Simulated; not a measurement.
Surface energy of the (331) surface of fcc Pt in its 1x1 cell, outermost plane spacing 0.91 Å in the ideal cut, worked from total energies, which count from the potentials' own zero.

Method: PBE (plane waves to 420 eV, PAW).

Set-up: 12 atoms, 10.0 Å thick at the start (thin: gaps and levels are the slab's own); mesh 14x6x1; 0.1 eV smearing; dipole correction on; all atoms relaxed; held to the part of the start's symmetry that mesh and held atoms allow; no spin, no spin-orbit, no U.

| quantity | value |
|---|---|
| slab, Pt12 | -150272.4952 eV |
| bulk cell, Pt, on the slab's in-plane mesh | -12523.0180 eV |
| area of one face | 17.175 Å² |

### Question
What surface energy follows, as the mean over the slab's two faces?

### Answer
the slab holds N = 12 bulk cells, so E(slab) − N·E(bulk) = 3.721 eV. Divided by 2A = 34.35 Å² this is 108.3 meV/Å², and with 1 eV/Å² = 16.02 J/m², γ = 1.74 J/m².
